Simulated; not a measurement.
## Effect of tensor shear ε_xz = −0.50 % on Si

Take Si in the diamond structure (space group Fd-3m, No. 227; a = 5.444 Å) as the base. Axes: x, y, z lie along the cube axes.

Perturbation: a pure shear with ε_xz = ε_zx = -0.0050, atoms relaxed at fixed cell.

Level of theory: r2SCAN, scalar-relativistic without spin-orbit coupling, earlier PAW set. Γ-centred 10×10×10 mesh, Fermi–Dirac width 0.05 eV.

| quantity | base | changed | shift |
|---|---|---|---|
| space group | Fd-3m (No. 227) | Imma (No. 74) | – |
| energy relative to the base (free energy F) | 0 meV/atom | +0.5 meV/atom | +0.5 meV/atom |
| band gap | 0.78 eV | 0.73 eV | -0.05 eV |
| gap character | – | indirect, Γ → k = (0.400, 0, 0.400) in the run's primitive reciprocal basis | – |
| valence-band top at Γ (three highest levels, from the VBM) | 0.00, 0.00, 0.00 eV | 0.00, -0.05, -0.09 eV | – |
| valley order (the lowest conduction-band minima on the path, energy above the VBM, named in the base's zone) | a point along ⟨100⟩, about 1.0 Å⁻¹ from Γ 0.78 eV; L along ⟨111⟩ 1.84 eV | a point along [010], about 0.9 Å⁻¹ from Γ 0.73 eV; a point along [001], about 0.9 Å⁻¹ from Γ 0.73 eV; L along [1-11] 1.74 eV; L along [11-1] 1.85 eV | – |
| stress (xx, yy, zz, yz, xz, xy; compression positive) | – | (0.00, -0.01, 0.00, 0.00, 0.81, 0.00) GPa | – |

The cells carry an imposed strain or load. Whether these cells are dynamically stable was not tested. Valley positions are those of the lowest sampled k-points, which are spaced differently in the two cells, so the change from 1.0 to 0.9 Å⁻¹ is not a resolved shift of the valley.
